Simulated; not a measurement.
A zigzag graphene nanoribbon, N = 8, bare edges, off equilibrium:

```xyz
16
Lattice="27.0000 0.0000 0.0000 0.0000 11.0000 0.0000 0.0000 0.0000 2.4660" Properties=species:S:1:pos:R:3 pbc="T T T"
C      5.6690     5.5000     0.0000
C      6.3810     5.5000     1.2330
C      7.8050     5.5000     1.2330
C      8.5170     5.5000     0.0000
C      9.9410     5.5000     0.0000
C     10.6530     5.5000     1.2330
C     12.0760     5.5000     1.2330
C     12.7880     5.5000     0.0000
C     14.2120     5.5000     0.0000
C     14.9240     5.5000     1.2330
C     16.3480     5.5000     1.2330
C     17.0590     5.5000     0.0000
C     18.4830     5.5000     0.0000
C     19.1950     5.5000     1.2330
C     20.6190     5.5000     1.2330
C     21.3310     5.5000     0.0000
```
Starting moments (μB, in the order of the record's atoms C C C C C C C C C C C C C C C C): -0.4 -0.4 0.0 0.0 0.0 0.0 0.0 0.0 0.0 0.0 0.0 0.0 0.0 0.0 0.4 0.4.

All values below come from PBE (plane waves to 420 eV, PAW). Mesh 1×1×30. Collinear spin, started with opposed moments. Periodic along z alone, with about 11 Å of vacuum beside it. An idealised model, cut from the flat sheet. Fermi–Dirac width 0.05 eV.

### Question
What forces act on the atoms (eV/Å, in the order given)?

### Answer
| atom | Fx | Fy | Fz |
|---|---|---|---|
| C1 | 2.609 | 0.000 | 0.000 |
| C2 | -3.236 | 0.000 | 0.000 |
| C3 | 0.871 | 0.000 | 0.000 |
| C4 | -0.361 | 0.000 | 0.000 |
| C5 | 0.165 | 0.000 | 0.000 |
| C6 | -0.155 | 0.000 | 0.000 |
| C7 | 0.124 | 0.000 | 0.000 |
| C8 | -0.076 | 0.000 | 0.000 |
| C9 | 0.080 | 0.000 | 0.000 |
| C10 | -0.095 | 0.000 | 0.000 |
| C11 | 0.087 | 0.000 | 0.000 |
| C12 | -0.136 | 0.000 | 0.000 |
| C13 | 0.367 | 0.000 | 0.000 |
| C14 | -0.871 | 0.000 | 0.000 |
| C15 | 3.237 | 0.000 | 0.000 |
| C16 | -2.609 | 0.000 | 0.000 |
